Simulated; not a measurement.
A computed series for Sc: response to strain

The parent structure is Sc in the hcp (Mg type) structure (space group P6_3/mmc, No. 194; relaxed with 0.1 eV smearing).

```xyz
2
Lattice="3.2754 0.0000 0.0000 -1.6377 2.8365 0.0000 0.0000 0.0000 5.1051" Properties=species:S:1:pos:R:3 pbc="T T T"
Sc     1.6377     0.9455     1.2763
Sc     0.0000     1.8910     3.8288
```

Cartesian axes are those of the cell as printed.

Strains are applied to the cell and any free atomic positions relax.

The values are results of an electronic-structure code, PBEsol, PAW, cutoff 420 eV, no SOC, not measurements.

Candidates:
(a) uniaxial strain ε_zz = −2.50 %
(b) uniaxial strain ε_zz = −0.50 %
(c) uniaxial strain ε_zz = +1.50 %
(d) uniaxial strain ε_zz = +3.00 %

Notes on the quantities. energy relative to the base: free energy F.

Task: Order them by energy relative to the base, lowest first.

Result: (b) uniaxial strain ε_zz = −0.50 % (+0.2 meV/atom), (c) uniaxial strain ε_zz = +1.50 % (+1.7 meV/atom), (a) uniaxial strain ε_zz = −2.50 % (+5.0 meV/atom), (d) uniaxial strain ε_zz = +3.00 % (+6.6 meV/atom)

No phonon test of stability was made. All final runs are without spin polarisation.
